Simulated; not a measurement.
Starting structure for W on the 1x1 (110) surface of bcc W, one in a 2x2 cell, started at the site 'hollow W-W-W'.

```xyz
17
Lattice="5.5154 0.0000 0.0000 -1.8385 5.1999 0.0000 0.0000 0.0000 26.0000" Properties=species:S:1:pos:R:3 pbc="T T T"
W      0.9192     1.3000     9.6951
W      0.0000     3.8999     9.6951
W      3.6769     1.3000     9.6951
W      2.7577     3.8999     9.6951
W      0.0000     0.0000    11.8698
W     -0.9192     2.6000    11.8698
W      2.7577     0.0000    11.8698
W      1.8385     2.6000    11.8698
W      0.9192     1.3000    14.1302
W      0.0000     3.8999    14.1302
W      3.6769     1.3000    14.1302
W      2.7577     3.8999    14.1302
W      0.0000     0.0000    16.3049
W     -0.9192     2.6000    16.3049
W      2.7577     0.0000    16.3049
W      1.8385     2.6000    16.3049
W      0.4596     1.6250    19.1649
```

All values below come from PBE (plane waves to 420 eV, PAW).

Slab: 17 atoms, 6.6 Å thick at the start under the adsorbate (thin: gaps and levels are the slab's own); k 6x6x1, smearing 0.1 eV, dipole-corrected; 8 atoms held, the rest relaxed; held to the start's symmetry, so lower structures may exist; spin-polarised, no spin-orbit, no U, no dispersion correction. Held atoms (counted from 1): 1, 2, 3, 4, 5, 6, 7, 8.

Which atoms move most when this structure relaxes, how far, and what energy is gained?

the energy falls by 4.27 eV. The run ends with a moment of 0.0 μB a cell. At the end it is bonded to 4 W. In PBE it is, or lies within 0.03 eV of, the lowest of the starts that converged. Moves over a fifth of the largest (Å, atoms counted from 1):

| atom | Δx | Δy | Δz |
|---|---|---|---|
| W17 | 0.47 | -0.33 | -1.01 |

Path of the relaxation:

```tsv
step	E − E_final (eV)	largest force component (eV/Å)
1	4.267	2.979
2	3.415	3.909
4	1.031	4.713
5	0.360	1.308
6	0.132	0.501
7	0.074	0.415
9	0.000	0.054
10	0.000	0.019
```
